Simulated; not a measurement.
Base system: BaTiO$_{3}$ (space group P4mm, No. 99; a = 3.973 Å, c = 4.112 Å).

Method: plane-wave PAW DFT at the r2SCAN level (unnamed code 500 eV), scalar-relativistic without spin-orbit coupling, earlier PAW set.

Base values:

```
Item                     Value
-------------  ---------------
Gap character  indirect, A → Γ
```

Modification: 0.130 electrons added to each cell, a density of 2.0×10^21 cm⁻³, with a uniform compensating background at fixed cell and a 300 K Fermi–Dirac width.

**Question.** Predict the new Fermi level from band edge.

**Answer.** The Fermi level relative to the doped band's edge (positive inside the band; to 0.05 eV) comes out as +0.35 eV.

**Question.** How does this affect the largest internal atomic displacement?

**Answer.** The largest internal atomic displacement comes out as 0.015 Å.

**Question.** What happens to the gap character?

**Answer.** The gap character is still indirect, A → Γ.

Charged cell with a jellium background: band edges are those of the host's band count, energies are not comparable with the neutral cell, and many-body gap narrowing is missing. Whether these cells are dynamically stable was not tested. The final runs are not spin-polarised.
